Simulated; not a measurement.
**Carrier doping in GeO2**

Base system: GeO₂ in the rutile structure (space group P4_2/mnm, No. 136).

```xyz
6
Lattice="4.4875 0.0000 0.0000 0.0000 4.4875 0.0000 0.0000 0.0000 2.9050" Properties=species:S:1:pos:R:3 pbc="T T T"
Ge     0.0000     0.0000     0.0000
Ge     2.2438     2.2438     1.4525
O      1.3783     1.3783     0.0000
O      3.6221     0.8654     1.4525
O      0.8654     3.6221     1.4525
O      3.1092     3.1092     0.0000
```

Carriers are added at fixed cell with a uniform background, and the atoms are relaxed at each doping, so the gaps include the shift of the oxygen atoms; the Fermi–Dirac width is that of 300 K.

Calculations: plane-wave PAW DFT at the PBE level (unnamed code 420 eV), without spin polarisation (magnetic order of the carriers was not tried), spin-orbit coupling left out.

Notes on the quantities. Fermi level from band edge: Fermi level relative to the doped band's edge (positive inside the band; to 0.05 eV).

```json
[
 {"case": "undoped", "Fermi level from band edge": "–", "gap between the host's bands": "1.23 eV"},
 {"case": "electrons 3.0×10^21 cm⁻³", "Fermi level from band edge": "+1.90 eV", "gap between the host's bands": "1.20 eV"},
 {"case": "electrons 5.0×10^21 cm⁻³", "Fermi level from band edge": "+2.30 eV", "gap between the host's bands": "1.19 eV"},
 {"case": "electrons 7.0×10^21 cm⁻³", "Fermi level from band edge": "+2.65 eV", "gap between the host's bands": "1.17 eV"},
 {"case": "electrons 2.0×10^22 cm⁻³", "Fermi level from band edge": "…", "gap between the host's bands": "…"},
 {"case": "holes 3.0×10^21 cm⁻³", "Fermi level from band edge": "+0.40 eV", "gap between the host's bands": "1.31 eV"},
 {"case": "holes 5.0×10^21 cm⁻³", "Fermi level from band edge": "+0.50 eV", "gap between the host's bands": "1.36 eV"},
 {"case": "holes 7.0×10^21 cm⁻³", "Fermi level from band edge": "+0.60 eV", "gap between the host's bands": "1.41 eV"},
 {"case": "holes 2.0×10^22 cm⁻³", "Fermi level from band edge": "+0.80 eV", "gap between the host's bands": "1.73 eV"}
]
```

Q: Complete the table.

A: 
- electrons 2.0×10^22 cm⁻³, Fermi level from band edge: +3.45 eV
- electrons 2.0×10^22 cm⁻³, gap between the host's bands: 0.99 eV

Charged cell with a jellium background: band edges are those of the host's band count, energies are not comparable with the neutral cell, and many-body gap narrowing is missing. No phonon test of stability was made.
